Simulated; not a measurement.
fcc Pt (0 0 1) on silicon (0 0 1) (film strained to the substrate, faces as cut)

A periodic stack without vacuum, fcc Pt (0 0 1) on silicon (0 0 1) (film strained to the substrate, faces as cut): substrate slab Si12, film Pt12, surface cells [[1, 0], [1, 1]] and [[0, -1], [2, 1]], film strained by -2.6 and -2.6 %, faces Si/Si and Pt/Pt as cut (like faces can put a slab off its formula).

The start was prepared with a machine-learned potential, and the result is one local minimum, with the in-plane cell held and forces under 0.04 eV/Å; the film can end far from its bulk form.

The numbers are results of PBE (plane waves to 420 eV, PAW), not measurements. Spin–orbit coupling is left out; the runs are not spin-polarised; PBE gaps are too small against experiment. Its k-point mesh 8×8×1, Fermi–Dirac width 0.05 eV.

interface area: 15.0 Å²
period: 28.37 Å
gaps between the outermost planes at the two interfaces: 1.43 and 1.43 Å
Pt–Si contacts across the interfaces within 1.22 times the sum of covalent radii: 10, mean 2.51 Å
hole barrier (PBE): 0.25 eV
electron barrier (PBE): 0.36 eV

```
PtSi
1.0
    3.86786     0.00002     0.02120
    0.00008     3.86773    -0.04273
    1.77669    -1.61816    28.39536
Si Pt
12 12
Direct
  0.96545   0.94835   0.07580
  0.48955   0.92329   0.02747
  0.41830   0.49650   0.17126
  0.94224   0.47216   0.12324
  0.87026   0.04483   0.26766
  0.39432   0.02062   0.21943
  0.32215   0.59278   0.36407
  0.84623   0.56889   0.31583
  0.77396   0.14029   0.46026
  0.29799   0.11675   0.41224
  0.22563   0.68708   0.55603
  0.74984   0.66389   0.50770
  0.16206   0.74994   0.68231
  0.66115   0.25079   0.68409
  0.69929   0.71342   0.60868
  0.20033   0.21231   0.60653
  0.08840   0.82337   0.82888
  0.58945   0.32228   0.82678
  0.62562   0.78600   0.75462
  0.12455   0.28710   0.75672
  0.01566   0.89683   0.97482
  0.51457   0.39796   0.97697
  0.55231   0.85971   0.90119
  0.05319   0.35886   0.89942
```
